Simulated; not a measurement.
# TMG adsorbed on different surfaces

Calculation: PBE-D3(BJ) (plane waves to 420 eV, PAW). Energies are static, against the free molecule and the relaxed surface, one molecule a surface cell, each from one prepared geometry; negative means bound. Cells are small and meshes coarse, so shifts of a tenth of an eV are possible. Spin was allowed only where an open shell was expected (on metallic slabs mostly not); no spin-orbit coupling or Hubbard U.

| surface | adsorption energy (eV) | of which D3 dispersion (eV) |
|---|---|---|
| monolayer MoS2 | -0.60 | -0.65 |
| MgO(100) | -1.37 | -0.88 |
| beta-cristobalite SiO2(111) with single silanols | -0.76 | -0.43 |
| Si(111):F | -0.37 | -0.36 |
| monolayer WS2 | -0.62 | -0.68 |
| Si(111):Cl | -0.42 | -0.43 |

Question: By what factor does the residence time at 373 K on the strongest binder exceed that on the weakest, for equal prefactors?

Answer: Residence times go as exp(-E_ads / kT) with kT = 0.0321 eV, so the ratio is exp((1.37 - 0.37) / 0.0321) = about 10^13.5, for MgO(100) over Si(111):F.

Here TMG is trimethylgallium. It forms a Ga-O bond to MgO(100) and to the silica surface, the only two that still hold it clearly without the dispersion term. The cristobalite slab is an idealised model of a hydroxylated silica surface, not a relaxed bulk phase.
